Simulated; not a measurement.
Subject: the energy of the reaction as written. Reaction: 2 cell B → cell A + Nb (bcc). The sign is products less reactants.

Cell A: a cell of composition Nb35, 8.17 g/cm³, strained in plane, with a, b and their angle held at those of Nb (bcc, Im-3m); spin state with PBE: run without spin, k-point mesh 6×5×3.
```
Nb
1.0
    6.62294     0.00000     0.00000
    0.00000     7.39878    -0.29535
    0.00000    -0.55861    13.50503
Nb
35
Direct
  0.00000   0.98967   0.03494
  0.00000   0.63428   0.10368
  0.00000   0.27390   0.21912
  0.00000   0.50530   0.41110
  0.25246   0.29484   0.02171
  0.23926   0.96830   0.19678
  0.24484   0.57447   0.26110
  0.24906   0.20067   0.42130
  0.24860   0.63032   0.55930
  0.00000   0.90959   0.45557
  0.00000   0.32239   0.60417
  0.00000   0.75073   0.71433
  0.00000   0.16577   0.82996
  0.00000   0.56980   0.92017
  0.24231   0.04592   0.65944
  0.25093   0.44822   0.77038
  0.25191   0.87519   0.87735
  0.50000   0.97968   0.03663
  0.50000   0.63813   0.11509
  0.50000   0.26022   0.22087
  0.50000   0.88015   0.33637
  0.50000   0.50035   0.41109
  0.74754   0.29484   0.02171
  0.76074   0.96830   0.19678
  0.75516   0.57447   0.26110
  0.75094   0.20067   0.42130
  0.75140   0.63032   0.55930
  0.50000   0.92884   0.51523
  0.50000   0.32829   0.61000
  0.50000   0.75335   0.71879
  0.50000   0.16862   0.83466
  0.50000   0.57466   0.92724
  0.75769   0.04592   0.65944
  0.74907   0.44822   0.77038
  0.74809   0.87519   0.87735
```

Cell B: a cell of composition Nb18, 8.31 g/cm³, strained in plane, with a, b and their angle held at those of Nb (bcc, Im-3m); spin state with PBE: run without spin, k-point mesh 14×6×4.
```yaml
crystal:
  lattice:
    - [3.31147, 0.00000, 0.00000]
    - [0.00000, 7.40467, -0.00054]
    - [0.00000, -0.00105, 13.62747]
  atoms:
    - { symbol: Nb, position: [0.00000, 0.98443, 0.02498] }
    - { symbol: Nb, position: [0.00000, 0.59291, 0.11963] }
    - { symbol: Nb, position: [0.00000, 0.20211, 0.21671] }
    - { symbol: Nb, position: [0.00000, 0.79789, 0.33330] }
    - { symbol: Nb, position: [0.00000, 0.40709, 0.43037] }
    - { symbol: Nb, position: [0.50000, 0.29708, 0.02498] }
    - { symbol: Nb, position: [0.50000, 0.89605, 0.17328] }
    - { symbol: Nb, position: [0.50000, 0.50000, 0.27500] }
    - { symbol: Nb, position: [0.50000, 0.10395, 0.37672] }
    - { symbol: Nb, position: [0.50000, 0.70292, 0.52503] }
    - { symbol: Nb, position: [0.00000, 0.01557, 0.52503] }
    - { symbol: Nb, position: [0.00000, 0.40711, 0.61961] }
    - { symbol: Nb, position: [0.00000, 0.79785, 0.71671] }
    - { symbol: Nb, position: [0.00000, 0.20215, 0.83329] }
    - { symbol: Nb, position: [0.00000, 0.59289, 0.93039] }
    - { symbol: Nb, position: [0.50000, 0.10390, 0.67331] }
    - { symbol: Nb, position: [0.50000, 0.50000, 0.77500] }
    - { symbol: Nb, position: [0.50000, 0.89610, 0.87670] }
```

Reference: Nb (bcc, Im-3m), 1 atom in the cell, the relaxed perfect crystal repeated, atoms not moved again; spin state with PBE: run without spin, k-point mesh 14×6×63 on the run's own vectors.

Plane-wave PAW calculations with the program, its PAW set soft_1, cutoff 420 eV, 500 eV for r2SCAN. The structures are at rest with PBE, within the held lattices; other levels are single points on them. Neutral cells; Fermi-Dirac smearing of at most 0.10 eV in the solids, energies taken to zero width. The lattices are those relaxed with PBE or held as stated, so at other levels the solids can be strained, which adds to the spread. Larger cells are relaxed from a start prepared with the learned potential CHGNet, on a coarser mesh till forces fall under 0.03 eV/Å, which some starts already meet. A dispersion term (D3(BJ), or D4 for r2SCAN) was computed beside these levels and is taken off wherever the name lacks it. Space groups of crystals are read within 0.01 Å. No zero-point or thermal terms. No structure search was made; lower ones may exist. Values are for these cell sizes. The cells' k-point meshes differ in density, so the last digit is unsettled. Cell A has symmetry Pm within 0.02 Å and got no random move, so less symmetric positions, which may lie lower, weren't tried. Cell B has symmetry Pmma within 0.02 Å and got no random move, so less symmetric positions, which may lie lower, weren't tried.

Task: What value does r2SCAN give?

Result: 1.23 eV, for 2 cell B → cell A + Nb (bcc).

Task: What do the other levels give, and how wide is the spread?

Result: 
```tsv
Level	value (eV)	less r2SCAN
PBE	1.19	-0.04
```

The levels shown span only 0.04 eV, too little to tell them apart.
